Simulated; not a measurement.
Start from InAs in the zinc blende structure (space group F-43m, No. 216; a = 6.1867 Å). Axes: x, y, z lie along the cube axes.

Computed with Kohn–Sham DFT with the PBE functional, run with PAW and 420 eV plane waves, without spin-orbit coupling.

For the base:

```
Property                         Value
-----------------------------  -------
Shortest interatomic distance  2.679 Å
Band gap                          zero
```

Now apply this change: uniaxial stress, 5 GPa tension along x, with the cell and atoms free to relax against it.

**Question.** How does this affect the energy relative to the base, shortest interatomic distance and band gap?

**Answer.** The energy increases by 42 meV/atom; the shortest interatomic distance rises by 0.040 Å (2.679 Å → 2.719 Å); the band gap stays zero.

A case with no gap was solved on a k-mesh chosen for an insulator, which is coarse for it. Load acts through the strain it causes; cell and atoms are relaxed under it. Stability under load was not tested beyond the relaxation. All final runs are without spin polarisation. The zero or small gap of InAs can change with the level of theory.
